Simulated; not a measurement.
# A computed series for CdSe: response to strain

Consider CdSe in the zinc blende structure (space group F-43m, No. 216).

```yaml
crystal:
  lattice:
    - [0.00000, 3.09821, 3.09821]
    - [3.09821, 0.00000, 3.09821]
    - [3.09821, 3.09821, 0.00000]
  atoms:
    - { symbol: Cd, position: [0.00000, 0.00000, 0.00000] }
    - { symbol: Se, position: [0.25000, 0.25000, 0.25000] }
```

Cartesian axes are those of the cell as printed.

Strains are applied to the cell and any free atomic positions relax; under biaxial strain the out-of-plane vector relaxes too.

Level of theory: PBE, PAW, cutoff 420 eV, without spin-orbit coupling.

Notes on the quantities. energy relative to the base: free energy F.

```csv
"biaxial strain, plane normal [111], relaxed out of plane (%)",energy relative to the base (meV/atom)
-2.5,9.4
-2.08,6.4
-1.67,4.1
-1.25,?
-0.83,1.0
-0.42,0.3
0,0.0
```

Problem. Fit ΔE = Aε² + Bε³ (ε in %) to the rows shown and predict the withheld row.

Solution. Least squares on the printed values gives A = 1.40 and B = -0.041 meV/atom (largest residual 0.1 meV/atom); this predicts 2.3 meV/atom, and the run gives 2.3 meV/atom, in agreement.

No phonon test of stability was made.
